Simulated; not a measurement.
# A computed series for CdTe: pressure series

Start from CdTe in the rock salt structure (space group Fm-3m, No. 225).

```yaml
crystal:
  lattice:
    - [0.00000, 2.99954, 2.99954]
    - [2.99954, 0.00000, 2.99954]
    - [2.99954, 2.99954, 0.00000]
  atoms:
    - { symbol: Cd, position: [0.00000, 0.00000, 0.00000] }
    - { symbol: Te, position: [0.50000, 0.50000, 0.50000] }
```

Cell and atoms are relaxed at each pressure.

Calculations: unnamed code, PBEsol, PAW, cutoff 420 eV, without spin-orbit coupling.

```json
[
 {"pressure (GPa)": "-2", "volume per atom (Å³/atom)": "28.079"},
 {"pressure (GPa)": "0", "volume per atom (Å³/atom)": "26.987"},
 {"pressure (GPa)": "0.3", "volume per atom (Å³/atom)": "26.846"},
 {"pressure (GPa)": "0.7", "volume per atom (Å³/atom)": "26.663"},
 {"pressure (GPa)": "1.5", "volume per atom (Å³/atom)": "26.322"},
 {"pressure (GPa)": "3", "volume per atom (Å³/atom)": "25.732"},
 {"pressure (GPa)": "5", "volume per atom (Å³/atom)": "25.053"},
 {"pressure (GPa)": "7.5", "volume per atom (Å³/atom)": "?"},
 {"pressure (GPa)": "10", "volume per atom (Å³/atom)": "23.698"}
]
```

### Question
Fit the third-order Birch–Murnaghan form P(V) = (3B₀/2)[(V₀/V)^(7/3) − (V₀/V)^(5/3)]·[1 + (3/4)(B₀′ − 4)((V₀/V)^(2/3) − 1)] (squares taken in P) to the rows shown and predict the withheld row.

### Answer
Least squares on the printed values gives V₀ = 26.991 Å³/atom, B₀ = 55.9 GPa, B₀′ = 4.9; this predicts 24.324 Å³/atom, and the run gives 24.323 Å³/atom, in agreement.

Load acts through the strain it causes; cell and atoms are relaxed under it. No phonon test of stability was made. Competing high-pressure phases were not computed. All final runs are without spin polarisation. This is not the structure that CdTe has at room temperature and ambient pressure.
